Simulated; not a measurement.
# How far a parabola holds: energy against volume of zinc-blende ZnO (metastable phase)

We consider zinc-blende ZnO (metastable phase), described by LDA (plane waves, PAW). Numerical settings: plane-wave cutoff 520 eV, 12×12×12 k mesh, Fermi–Dirac smearing 0.01 eV, scalar-relativistic PAW data made under PBE. The cell has no free parameter but its volume, all volumes share cutoff and mesh, and the runs aren't spin-polarised. Energies are free energies at the run's smearing, counted from the lowest row; static lattice.

| V (Å³/atom) | E (meV/atom) |
|---|---|
| 10.634 | ? |
| 10.860 | 10.02 |
| 11.086 | 2.45 |
| 11.313 | 0.00 |
| 11.539 | 2.13 |
| 11.765 | 8.37 |

Fit E of the 5 rows that show it with a parabola. With u = V - 11.31, the rows have u = -0.45000, -0.22400, 0.00300, 0.22900, 0.45500. Least squares gives E = -0.005 - 1.824·u + 44.943·u². Residuals (row less fit): 0.103, -0.209, 0.010, 0.196, -0.099; standard error 0.226 (degrees of freedom: 2). The fitted curve has its minimum at V = 11.3, where E = -0.02. Its curvature is d²E/dV² = 2 × 44.943 meV/Å⁶, so B = V0·d²E/dV² × 0.1602 = 163 GPa.

Question: Predict the withheld E at V = 10.634 from the fit, and compare with the calculation.

Answer: u = -0.67600, so E = -0.005 - 1.824 × (-0.67600) + 44.943 × (-0.67600)² = 21.766 meV/atom. The calculation gives 23.29 meV/atom, 1.524 meV/atom above the prediction (6.5 % of the range of E in the table). The row lies outside the fitted rows, so this is an extrapolation. From the scatter of the fitted rows alone, a prediction at this place has a standard error of 0.535 meV/atom, so the miss is 2.8 times that.

The residuals are curvature that a parabola lacks, not noise. A solid that stiffens under compression and softens on expansion lies above the parabola at the compressed end and under it at the expanded end, as this row does. A third-order Birch-Murnaghan fit to the whole scan has B0 = 162 GPa. Only scans are tabulated whose curvature falls smoothly with volume, and where the parabola meets the shown rows within 5 % of their range and misses the end by 0.1 meV or more.

Note: every row is a single point with the zinc-blende symmetry held; nothing was relaxed.

The program is a quantum-chemistry and plane-wave code.
